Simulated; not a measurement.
Input:

```xyz
5
Lattice="4.0192 0.0000 0.0000 0.0000 4.0192 0.0000 0.0000 0.0000 4.0192" Properties=species:S:1:pos:R:3 pbc="T T T"
Ba     0.0000     0.0000     0.0000
Ti     2.0096     2.0096     2.0096
O      0.0000     2.0096     2.0096
O      2.0096     2.0096     0.0000
O      2.0096     0.0000     2.0096
```

No spin polarisation.

0.130 electrons added to each cell, a density of 2.0×10^21 cm⁻³, with a uniform compensating background at fixed cell and a 300 K Fermi–Dirac width.

All numbers come from DFT with PBE, PAW potentials and a 420 eV plane-wave cutoff, no spin-orbit coupling. k-mesh 12×12×12 (Γ-centred); smearing 0.0259 eV (Fermi–Dirac).

Task: Predict the gap character, gap between the host's bands and Fermi level from band edge.

Result: 
* **Gap character**: indirect, R → Γ
* **Gap between the host's bands**: 1.95 eV
* **Fermi level relative to the doped band's edge (positive inside the band; to 0.05 eV)**: +0.20 eV

Carriers are added with a uniform compensating background; total energy and stress of such cells depend on the potential's zero and are not compared. Each relaxation kept the symmetry of its starting cell; stability was not tested. No spin polarisation for BaTiO3.
